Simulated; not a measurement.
Input and output of a relaxation of cell and atoms for Ti2Cu (I4/mmm, 3 atoms in the cell).

Method: PBEsol, PAW files made with PBE (plane waves).

```xyz
3
Lattice="-1.4870 1.4870 5.4064 1.4870 -1.4870 5.4064 1.4870 1.4870 -5.4064" Properties=species:S:1:pos:R:3 pbc="T T T"
Ti     0.0000     0.0000     7.1511
Ti     0.0000     0.0000     3.6616
Cu     0.0000     0.0000     0.0000
```

Reference input (self-consistent single point, DFT, PBEsol, plane waves, PAW files made with PBE): basis.ecutwfc = 420 eV; kpoints.mp_grid.grid = 11 11 11; hamiltonian.xc = pbesol; hamiltonian.pseudopotentials = {kind: paw} (an earlier, softer set of the program's PAW files); scf.occupations.method = fermi_dirac; scf.occupations.width = 0.136 eV. This run's input differs from it in these lines:

```diff
@@ -24,2 +24,4 @@
     width: 0.136 eV
+relax:
+  cell: {}
 output:
```

The program printed (abridged):

```
   [... SCF lines of the steps left out ...]
relax step   1: F+E_penalty+E_count = -11536.92331222 eV  Δ(F+E_penalty+E_count) = +0.000e0 eV  max|allowed force component| = 2.065e-2 eV/Å  Δτ_max = 0.0000 Å  P = -8.280 GPa  Ω = 47.816 Å³  (13 SCF iters, dr2 threshold 1.00e-7 eV, accepted)
relax step   2: F+E_penalty+E_count = -11536.95713047 eV  Δ(F+E_penalty+E_count) = -3.382e-2 eV  max|allowed force component| = 5.611e-1 eV/Å  Δτ_max = 0.0290 Å  P = +7.017 GPa  Ω = 42.583 Å³  energy of the carried Pulay correction = +1.379e-3 eV  [...]
   [... lines left out ...]
relax step   6: F+E_penalty+E_count = -11537.01410738 eV  Δ(F+E_penalty+E_count) = -2.106e-5 eV  max|allowed force component| = 1.026e-3 eV/Å  Δτ_max = 0.0001 Å  P = +0.002 GPa  Ω = 44.551 Å³  energy of the carried Pulay correction = +8.422e-4 eV  [...]
relax step   7: F+E_penalty+E_count = -11537.01307202 eV  Δ(F+E_penalty+E_count) = +1.035e-3 eV  max|allowed force component| = 9.990e-4 eV/Å  Δτ_max = 0.0000 Å  P = +0.021 GPa  Ω = 44.551 Å³  stress off target by 2.98e-2 GPa  SCF on the basis [...]
basis re-selected at this cell: Δ(F+E_penalty+E_count) = +1.035e-3 eV, ΔP = +0.019 GPa vs the last step
the relaxation is at rest under the 16 symmetry operations that the run kept from its start: a minimum is not shown …
Free energy (F): -11537.013072 eV
Internal energy: -11536.881068 eV  (E = F + TS)
E sigma→0 (E₀):  -11536.947070 eV
Entropy (-TS):   -0.132004 eV (-44.001 meV/atom)
Fermi energy:    14.674207 eV
--- Forces (eV/Å), atoms counted from 1 ---
  atom   1  Ti     0.00000000    -0.00000000     0.00099900
   [... lines left out ...]
  cell:  # Å, volume = 44.5509 Å³
   [... lines left out ...]
    - [1.446261419883556, -1.446261419883556, 5.324797643335677]
    - [1.446261419883556, 1.446261419883556, -5.324797643335677]
  atoms:
    - { symbol: Ti, position: [0.6611703442996802, 0.6611703442996802, -3.483886298937063e-36] }
    - { symbol: Ti, position: [0.3388296557003194, 0.3388296557003194, -7.312859909290296e-36] }
    - { symbol: Cu, position: [-1.0695572597069703e-19, -1.0695572597069702e-19, 1.0118776822497065e-35] }
```

The run converged.  The full log also holds: “iter 5 did not close the SCF: its close was put off for the readings that it lacked (scf_convergence_deferred on its scf_iter line)”. The full log also holds: “iter 5 did not close the SCF: its close was put off for the readings that it lacked (scf_convergence_deferred on its scf_iter line)”.

Summary of the result:
* **Free energy E − TS (on the zero of these files)**: -11537.0131 eV
* **Fermi level (on the code's own zero)**: 14.67 eV
* **Pressure**: 0.02 GPa
* **Final cell**: a = b = c = 5.7041 Å, α = β = 150.62°, γ = 42.02°
* **Final volume per atom**: 14.85 Å³
* **Relaxation steps**: 7

The starting cell comes from a database of computed structures (which also holds hypothetical and non-ambient phases and stackings), without a prior relaxation at this level. Its lattice was rescaled by a random factor within 2.5 % of one. Spin polarisation is off. The relaxation keeps the symmetry of its start, so its end need not be a minimum. The program's pressure includes its estimate of the finite-basis (Pulay) stress.

Cost on one core of a shared machine: roughly 2 min.

Keys are those of the program.
